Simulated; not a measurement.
**SrF2: thickness series**

The parent structure is SrF2 in the fluorite structure (space group Fm-3m, No. 225; a = 5.791 Å). Axes: x, y, z lie along the cube axes.

Free-standing slabs (3 atom(s) a layer) normal to [111] with 15 Å of vacuum; in-plane cell held at bulk.

Method: r2SCAN, no SOC.

```tsv
variant	shortest interatomic distance	smallest direct gap	band gap	change of the spacing d23 from its bulk value of 0.836 Å
base	4.738 bohr	7.70 eV	7.60 eV	–
1 layer	4.733 bohr	6.89 eV	(withheld)	–
2 layers	4.651 bohr	7.25 eV	7.17 eV	+2.2 %
3 layers	4.694 bohr	7.29 eV	(withheld)	+0.9 %
4 layers	4.691 bohr	7.32 eV	7.25 eV	+1.0 %
5 layers	4.692 bohr	7.34 eV	7.26 eV	+1.0 %
6 layers	4.692 bohr	7.34 eV	(withheld)	+1.0 %
```

### Question
Complete the table.

### Answer

- 1 layer, band gap: 6.86 eV
- 3 layers, band gap: 7.22 eV
- 6 layers, band gap: 7.27 eV

Whether these cells are dynamically stable was not tested.
